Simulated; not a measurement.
Pressure series in CaCd2P2

Base system: CaCd2P2 (space group P-3m1, No. 164; a = 4.247 Å, c = 6.929 Å).

Cell and atoms are relaxed at each pressure.

The values are results of DFT with PBEsol, PAW potentials and a 420 eV plane-wave cutoff, spin-orbit coupling left out, not measurements.

| pressure (GPa) | volume per atom (Å³/atom) |
|---|---|
| -2 | 22.396 |
| -1 | 22.001 |
| 0 | 21.646 |
| 3 | ? |
| 7 | 19.747 |
| 15 | 18.314 |
| 30 | 16.543 |
| 75 | 13.755 |
| 100 | 12.838 |

**Question.** Fit the third-order Birch–Murnaghan form P(V) = (3B₀/2)[(V₀/V)^(7/3) − (V₀/V)^(5/3)]·[1 + (3/4)(B₀′ − 4)((V₀/V)^(2/3) − 1)] (squares taken in P) to the rows shown and predict the withheld row.

**Answer.** Least squares on the printed values gives V₀ = 21.640 Å³/atom, B₀ = 63.5 GPa, B₀′ = 4.2; this predicts 20.726 Å³/atom, and the run gives 20.720 Å³/atom, 0.006 lower.

Load acts through the strain it causes; cell and atoms are relaxed under it. No phonon test of stability was made. No other phases were tried under pressure.
